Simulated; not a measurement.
# Zr2Si (I4/mcm, No. 140, 6 atoms in the cell; start mp-1278): properties by level of theory

```json
[
 {"level (code)": "PBEsol", "lattice constant a (Å)": "6.552", "c axis length (Å)": "5.269"},
 {"level (code)": "PBE-D3(BJ)", "lattice constant a (Å)": "6.544", "c axis length (Å)": "5.254"},
 {"level (code)": "PBE-D4", "lattice constant a (Å)": "6.583", "c axis length (Å)": "…"}
]
```

### Question
Some entries are withheld; supply them.

### Answer

- PBE-D4, c axis length (Å): 5.285

Caveats: the relaxation could not lower the start's symmetry, so the cell can be a saddle point above a distorted one (PBEsol, PBE-D3(BJ), PBE-D4). The program's density-functional and Hartree–Fock values are scalar-relativistic unless marked +SOC, with PAW data made under PBE.

A start named mp-… is a Materials Project structure, which need not be a measured phase.
